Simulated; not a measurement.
A 54-atom cell of Sn on the Mo site in bcc Mo, charge 0, off equilibrium (a step of a relaxation). Method: PBE, PAW (plane waves to 420 eV). 4×4×4 shifted k-points, no spin polarisation. The relaxation began from host sites. No random moves were made, so the site's symmetry is held.

```
54
Lattice="9.482 0.000 0.000 0.000 9.482 0.000 0.000 0.000 9.482" Properties=species:S:1:pos:R:3 pbc="T T T"
Sn     0.000     0.000     0.000
Mo     1.580     1.580     1.580
Mo     0.000     0.000     3.161
Mo     1.580     1.580     4.741
Mo     0.000     0.000     6.322
Mo     1.580     1.580     7.902
Mo     0.000     3.161     0.000
Mo     1.580     4.741     1.580
Mo     0.000     3.161     3.161
Mo     1.580     4.741     4.741
Mo     0.000     3.161     6.322
Mo     1.580     4.741     7.902
Mo     0.000     6.322     0.000
Mo     1.580     7.902     1.580
Mo     0.000     6.322     3.161
Mo     1.580     7.902     4.741
Mo     0.000     6.322     6.322
Mo     1.580     7.902     7.902
Mo     3.161     0.000     0.000
Mo     4.741     1.580     1.580
Mo     3.161     0.000     3.161
Mo     4.741     1.580     4.741
Mo     3.161     0.000     6.322
Mo     4.741     1.580     7.902
Mo     3.161     3.161     0.000
Mo     4.741     4.741     1.580
Mo     3.161     3.161     3.161
Mo     4.741     4.741     4.741
Mo     3.161     3.161     6.322
Mo     4.741     4.741     7.902
Mo     3.161     6.322     0.000
Mo     4.741     7.902     1.580
Mo     3.161     6.322     3.161
Mo     4.741     7.902     4.741
Mo     3.161     6.322     6.322
Mo     4.741     7.902     7.902
Mo     6.322     0.000     0.000
Mo     7.902     1.580     1.580
Mo     6.322     0.000     3.161
Mo     7.902     1.580     4.741
Mo     6.322     0.000     6.322
Mo     7.902     1.580     7.902
Mo     6.322     3.161     0.000
Mo     7.902     4.741     1.580
Mo     6.322     3.161     3.161
Mo     7.902     4.741     4.741
Mo     6.322     3.161     6.322
Mo     7.902     4.741     7.902
Mo     6.322     6.322     0.000
Mo     7.902     7.902     1.580
Mo     6.322     6.322     3.161
Mo     7.902     7.902     4.741
Mo     6.322     6.322     6.322
Mo     7.902     7.902     7.902
```

Task: Which atoms (counted from 1) feel the largest forces, and how much energy is released by the end of this relaxation?

Result: 
| atom | Fx | Fy | Fz | size (eV/Å) |
|---|---|---|---|---|
| Mo2 | 0.82 | 0.82 | 0.82 | 1.42 |
| Mo6 | 0.82 | 0.82 | -0.82 | 1.42 |
| Mo14 | 0.82 | -0.82 | 0.82 | 1.42 |
| Mo18 | 0.82 | -0.82 | -0.82 | 1.42 |
| Mo50 | -0.82 | -0.82 | 0.82 | 1.42 |
| Mo54 | -0.82 | -0.82 | -0.82 | 1.42 |
| Mo42 | -0.82 | 0.82 | -0.82 | 1.42 |
| Mo38 | -0.82 | 0.82 | 0.82 | 1.42 |
Relaxation lowers the energy by 0.40 eV.
